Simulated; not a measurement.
Start of a relaxation of (PbSe)15/(PbTe)3 rock salt (001) superlattice on PbTe:

```
CELL_PARAMETERS angstrom
      4.64529     0.00000     0.00000
      0.00000     4.64529     0.00000
      0.00000     0.00000    54.64987
ATOMIC_POSITIONS crystal
  Pb 0.00000 0.00000 0.00000
  Se 0.50000 0.50000 0.00000
  Pb 0.50000 0.50000 0.05465
  Se 0.00000 0.00000 0.05465
  Pb 0.00000 0.00000 0.10929
  Se 0.50000 0.50000 0.10929
  Pb 0.50000 0.50000 0.16394
  Se 0.00000 0.00000 0.16394
  Pb 0.00000 0.00000 0.21859
  Se 0.50000 0.50000 0.21859
  Pb 0.50000 0.50000 0.27324
  Se 0.00000 0.00000 0.27324
  Pb 0.00000 0.00000 0.32788
  Se 0.50000 0.50000 0.32788
  Pb 0.50000 0.50000 0.38253
  Se 0.00000 0.00000 0.38253
  Pb 0.00000 0.00000 0.43718
  Se 0.50000 0.50000 0.43718
  Pb 0.50000 0.50000 0.49182
  Se 0.00000 0.00000 0.49182
  Pb 0.00000 0.00000 0.54647
  Se 0.50000 0.50000 0.54647
  Pb 0.50000 0.50000 0.60112
  Se 0.00000 0.00000 0.60112
  Pb 0.00000 0.00000 0.65576
  Se 0.50000 0.50000 0.65576
  Pb 0.50000 0.50000 0.71041
  Se 0.00000 0.00000 0.71041
  Pb 0.00000 0.00000 0.76506
  Se 0.50000 0.50000 0.76506
  Pb 0.50000 0.50000 0.82243
  Te 0.00000 0.00000 0.82243
  Pb 0.00000 0.00000 0.88253
  Te 0.50000 0.50000 0.88253
  Pb 0.50000 0.50000 0.94263
  Te 0.00000 0.00000 0.94263
```

Method: PBE (plane waves to 420 eV, PAW). No spin–orbit coupling. Its k-point mesh 7×7×1, Fermi–Dirac width 0.01 eV.

Held fixed: cell quantities a, b, angles; free forces relaxed under 0.02 eV/Å.

Problem. What does it relax into, and how much energy is released?

Solution. The energy falls by 0.330 eV, and the end has space group P4/mmm, which the start had and the run cannot lower.

```
CELL_PARAMETERS angstrom
      4.64529     0.00000     0.00000
      0.00000     4.64529     0.00000
      0.00000     0.00000    55.93434
ATOMIC_POSITIONS crystal
  Pb 0.00000 0.00000 0.99881
  Se 0.50000 0.50000 0.99768
  Pb 0.50000 0.50000 0.05277
  Se 0.00000 0.00000 0.05326
  Pb 0.00000 0.00000 0.10805
  Se 0.50000 0.50000 0.10784
  Pb 0.50000 0.50000 0.16281
  Se 0.00000 0.00000 0.16290
  Pb 0.00000 0.00000 0.21780
  Se 0.50000 0.50000 0.21776
  Pb 0.50000 0.50000 0.27269
  Se 0.00000 0.00000 0.27271
  Pb 0.00000 0.00000 0.32762
  Se 0.50000 0.50000 0.32761
  Pb 0.50000 0.50000 0.38253
  Se 0.00000 0.00000 0.38253
  Pb 0.00000 0.00000 0.43744
  Se 0.50000 0.50000 0.43745
  Pb 0.50000 0.50000 0.49237
  Se 0.00000 0.00000 0.49235
  Pb 0.00000 0.00000 0.54726
  Se 0.50000 0.50000 0.54729
  Pb 0.50000 0.50000 0.60225
  Se 0.00000 0.00000 0.60216
  Pb 0.00000 0.00000 0.65701
  Se 0.50000 0.50000 0.65722
  Pb 0.50000 0.50000 0.71229
  Se 0.00000 0.00000 0.71180
  Pb 0.00000 0.00000 0.76625
  Se 0.50000 0.50000 0.76737
  Pb 0.50000 0.50000 0.82306
  Te 0.00000 0.00000 0.82426
  Pb 0.00000 0.00000 0.88253
  Te 0.50000 0.50000 0.88253
  Pb 0.50000 0.50000 0.94200
  Te 0.00000 0.00000 0.94079
```
